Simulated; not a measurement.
Subject: the energy of the reaction as written. Reaction: 3 cell B → cell A + 2 W (bcc). A negative value means that the right-hand side lies lower.

Cell A: a sheet of composition W4C3 built on WC (P-6m2) (0001), with 5 atoms on that crystal's sites, 7 atoms, hexagonal cell of 5.06 Å (22.2 Å²), symmetry C2/m within 0.02 Å, 2.2 Å thick under 16 Å of vacuum, in-plane vectors held at the crystal's; planes from bottom to top: W2 | C3 | W2; spin state with PBE: run without spin, k-point mesh 7×7×1.
```xyz
7
Lattice="5.0611 0.0000 0.0000 2.5306 4.3830 0.0000 0.0000 0.0000 18.4406" Properties=species:S:1:pos:R:3 pbc="T T T"
C      1.6870     0.0000     9.2203
W      2.5996     1.3909     8.1069
C      4.2176     1.4725     9.2203
W      0.7745     1.3909    10.3337
W      5.1301     2.9922     8.1069
C      1.6870     2.9105     9.2203
W      3.3050     2.9922    10.3337
```

Cell B: a sheet of composition W2C built on WC (P-6m2) (0001), with 2 atoms on that crystal's sites, 3 atoms, hexagonal cell of 2.92 Å (7.4 Å²), symmetry P-3m1 within 0.02 Å, 2.5 Å thick under 16 Å of vacuum, in-plane vectors held at the crystal's; planes from bottom to top: W | C | W; spin state with PBE: run without spin, k-point mesh 12×12×1.
```
CELL_PARAMETERS angstrom
      2.92203     0.00000     0.00000
      1.46101     2.53055     0.00000
      0.00000     0.00000    18.44058
ATOMIC_POSITIONS crystal
  W  0.00000 0.00000 0.43168
  C  0.33333 0.33333 0.50000
  W  0.66667 0.66667 0.56832
```

Reference: W (bcc, Im-3m), 1 atom in the cell; spin state with PBE: run without spin, k-point mesh 26×26×26 on the run's own vectors. Conventional cell: a = 3.184 Å, b = 3.184 Å, c = 3.184 Å, α = 90.00°, β = 90.00°, γ = 90.00°.

Computed with an electronic-structure code (plane waves, PAW), its PAW set soft_1, cutoff 420 eV, 500 eV for r2SCAN. The structures are at rest with PBE, within the held lattices; other levels are single points on them. Neutral cells; Fermi-Dirac smearing of at most 0.10 eV in the solids, energies taken to zero width. The lattices are those relaxed with PBE or held as stated, so at other levels the solids can be strained, which adds to the spread. A dispersion term (D3(BJ), or D4 for r2SCAN) was computed beside these levels and is taken off wherever the name lacks it. Space groups of crystals are read within 0.01 Å. Nuclei at rest; no vibrational terms. The structures are the rest points that the relaxations reached, not proven lowest. The runs are scalar-relativistic, without spin-orbit coupling. Cell A has symmetry C2/m within 0.02 Å and got no random move, so less symmetric positions, which may lie lower, weren't tried. Cell B has symmetry P-3m1 within 0.02 Å and got no random move, so less symmetric positions, which may lie lower, weren't tried.

Estimate the value that r2SCAN returns for this input.

2.01 eV, for 3 cell B → cell A + 2 W (bcc).

How does the value move with the functional?


```tsv
Functional	value (eV)	less r2SCAN
PBE	2.01	0.00
```

The levels shown span only 0.00 eV, too little to tell them apart.

The program is a first-principles code.
